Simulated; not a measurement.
Consider a 16-atom cell of (Mg,Zn,Cd)O started in the rock salt structure, site fractions Mg 0.500, Zn 0.125, Cd 0.375, short-range order -0.12 among the nearest mixed sites (0 is random, a negative value favours unlike neighbours), space group C2/m at the end, an ordered arrangement that its symmetry holds. Its start:

```
Cd3Mg4ZnO8
1.0
   -0.00649     4.48309     4.48309
    4.47935    -0.00033     4.47694
    4.47935     4.47694    -0.00033
Zn Mg Cd O
1 4 3 8
Cartesian
  0.00000   0.00000   0.00000
  2.23968   2.23847  -0.00017
  2.23968  -0.00017   2.23847
  4.47935   2.23830   2.23830
 -0.00324   2.24155   2.24155
  2.23643   4.48001   2.24138
  2.23643   2.24138   4.48001
  4.47611   4.47985   4.47985
  2.24044   2.14770   2.14770
  4.57440   4.47664   2.16719
  4.57440   2.16719   4.47664
  6.79829   4.37120   4.37120
  2.15393   4.58850   4.58850
  4.37781   6.79251   4.48306
  4.37781   4.48306   6.79251
  6.71178   6.81200   6.81200
```

The mixing enthalpy is taken against the end members in the rock salt type (which need not be the stable form of ZnO), relaxed in the same cell and mesh.

Level of theory: PBE (plane waves to 420 eV, PAW). Scalar-relativistic, without spin–orbit coupling; PBE gaps are too small against experiment. Its k-point mesh 4×4×4, Fermi–Dirac width 0.01 eV.

Q: Predict the alloy's volume, bond lengths, mixing enthalpy and gap.

A: 
```
Property                                                                                           Value
----------------------------------------------------------  --------------------------------------------
volume per atom                                                                                 11.24 Å³
Mg–O bonds                                                  2.194 Å on average, from 2.138 to 2.247 (24)
Cd–O bonds                                                  2.333 Å on average, from 2.315 to 2.349 (18)
O–Zn bonds                                                   2.167 Å on average, from 2.162 to 2.169 (6)
mixing enthalpy per site of the mixed sublattice                                                 131 meV
departure of the mean lattice parameter from Vegard's line                                        +0.5 %
PBE gap over the mesh and listed points off it                                                   0.88 eV
```
